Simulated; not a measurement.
Consider this model of amorphous Hf₁₈O₃₉Y₂. The frame is taken from the quench, at a set temperature of 300 K (mean kinetic temperature of the stretch 364 K), run with the CHGNet potential and a short-range wall. O atoms were pushed apart under 1.9 Å during the dynamics, to hinder bonds among them. The volume is set by the preparation, not predicted. It is a model cell: composition and starting density were chosen by hand, and all elements were melted together. The stretch lasted under a few ps.

```
Hf18Y2O39
1.0
    9.17614     0.00000     0.00000
    0.00000     9.17614     0.00000
    0.00000     0.00000     9.17614
Hf O Y
18 39 2
Direct
  0.35036   0.52233   0.72579
  0.70623   0.69485   0.84535
  0.29054   0.83612   0.45299
  0.95461   0.94281   0.31346
  0.29809   0.15203   0.75324
  0.42890   0.36609   0.38434
  0.63747   0.05734   0.93986
  0.88374   0.40550   0.84113
  0.64457   0.62879   0.50958
  0.35734   0.04680   0.16231
  0.78549   0.58578   0.18311
  0.57648   0.00056   0.53747
  0.28113   0.37179   0.04816
  0.73057   0.25253   0.25359
  0.03009   0.61401   0.52117
  0.41376   0.69871   0.05799
  0.01877   0.12188   0.01008
  0.07159   0.26144   0.51008
  0.49009   0.49841   0.57010
  0.05401   0.03762   0.50836
  0.82536   0.18713   0.86336
  0.49559   0.63765   0.83922
  0.67944   0.80255   0.65105
  0.47527   0.91531   0.00484
  0.08560   0.17511   0.73444
  0.32851   0.95333   0.63840
  0.55673   0.16598   0.11238
  0.07222   0.95881   0.88980
  0.11535   0.04473   0.19443
  0.88701   0.25050   0.39400
  0.87843   0.59847   0.95172
  0.76320   0.89812   0.90011
  0.81466   0.38815   0.09764
  0.51489   0.77670   0.42095
  0.58604   0.20992   0.42981
  0.91819   0.76920   0.17686
  0.39263   0.51332   0.18318
  0.06558   0.34858   0.00236
  0.08765   0.77859   0.39540
  0.83073   0.07027   0.15963
  0.26709   0.15592   0.97417
  0.96883   0.73539   0.71618
  0.24856   0.65849   0.59198
  0.30342   0.26101   0.23173
  0.39940   0.01414   0.37478
  0.11762   0.45682   0.40319
  0.77315   0.97727   0.45167
  0.83623   0.63231   0.41980
  0.63071   0.66767   0.07283
  0.37325   0.34152   0.84496
  0.28807   0.81963   0.18931
  0.56194   0.08959   0.74344
  0.23633   0.58092   0.94122
  0.29770   0.29320   0.56547
  0.63880   0.47060   0.31788
  0.00360   0.42404   0.66319
  0.72973   0.49751   0.72027
  0.91264   0.96170   0.69825
  0.05522   0.74791   0.97021
```

Level of theory: PBE, scalar-relativistic without spin-orbit coupling (plane waves to 420 eV, PAW). Sampling: the zone centre alone; Fermi-Dirac width 0.02 eV; no spin polarisation.

What static pressure (without the ions' kinetic part) does the frame have on this sampling and cutoff?

5.33 GPa

What forces act on the atoms?


| atom | Fx | Fy | Fz |
|---|---|---|---|
| Hf1 | -0.62 | 0.58 | 1.05 |
| Hf2 | -0.02 | -0.39 | -0.62 |
| Hf3 | 0.65 | 0.36 | 0.39 |
| Hf4 | -1.00 | 1.16 | 0.84 |
| Hf5 | -0.20 | -1.90 | -1.45 |
| Hf6 | 0.01 | -0.05 | 0.29 |
| Hf7 | 0.34 | 1.35 | 0.62 |
| Hf8 | 0.43 | -1.97 | 0.40 |
| Hf9 | 0.53 | 0.96 | 0.79 |
| Hf10 | -0.35 | -1.36 | -0.01 |
| Hf11 | 1.79 | -0.08 | 0.72 |
| Hf12 | -1.17 | -0.53 | -1.39 |
| Hf13 | -1.68 | 0.93 | -1.27 |
| Hf14 | 0.43 | -0.97 | 0.24 |
| Hf15 | 0.22 | -1.15 | 1.45 |
| Hf16 | -0.43 | -0.50 | 0.11 |
| Hf17 | -0.51 | 2.27 | 0.32 |
| Hf18 | -0.62 | 1.06 | 0.82 |
| O19 | -0.59 | -1.48 | -1.45 |
| O20 | 0.13 | -0.88 | -1.50 |
| O21 | 0.29 | -0.17 | 0.70 |
| O22 | -1.20 | 0.36 | -0.11 |
| O23 | -0.43 | 0.12 | -0.14 |
| O24 | -0.33 | 0.20 | 0.00 |
| O25 | 0.39 | 0.25 | -0.09 |
| O26 | 0.70 | 0.49 | -0.09 |
| O27 | -0.58 | 0.82 | 0.83 |
| O28 | -0.25 | -0.87 | -0.02 |
| O29 | -0.05 | 0.00 | -0.06 |
| O30 | 0.64 | 0.44 | 0.16 |
| O31 | -0.20 | -0.03 | 0.45 |
| O32 | 1.83 | -1.09 | 0.09 |
| O33 | -1.02 | -0.52 | 0.72 |
| O34 | -0.58 | -0.21 | 0.42 |
| O35 | -1.11 | 0.77 | -0.23 |
| O36 | 0.17 | -0.13 | -0.73 |
| O37 | 0.05 | 0.26 | 0.39 |
| O38 | 0.23 | -0.52 | -0.28 |
| O39 | 0.08 | 0.86 | -0.29 |
| O40 | 0.72 | 0.19 | -1.29 |
| O41 | -0.33 | -2.04 | 1.10 |
| O42 | 0.03 | 0.03 | 0.16 |
| O43 | -0.34 | 0.29 | 0.02 |
| O44 | 0.35 | -0.73 | 1.71 |
| O45 | 0.31 | 0.65 | -0.16 |
| O46 | 0.32 | -0.58 | -0.42 |
| O47 | 0.31 | -0.32 | 0.28 |
| O48 | 0.61 | -0.11 | -1.27 |
| O49 | -0.44 | 0.80 | -0.34 |
| O50 | 0.96 | 0.79 | -0.13 |
| O51 | 0.16 | -0.06 | -0.18 |
| O52 | -0.72 | 0.39 | -0.99 |
| O53 | 0.64 | 1.32 | 0.15 |
| O54 | 0.59 | -0.32 | 0.01 |
| O55 | -0.61 | -0.37 | 0.38 |
| O56 | 0.64 | 0.41 | -0.57 |
| O57 | -0.16 | 1.33 | 0.26 |
| Y58 | 0.73 | 0.53 | -0.98 |
| Y59 | 0.21 | -0.64 | 0.25 |
(forces in eV/Å)
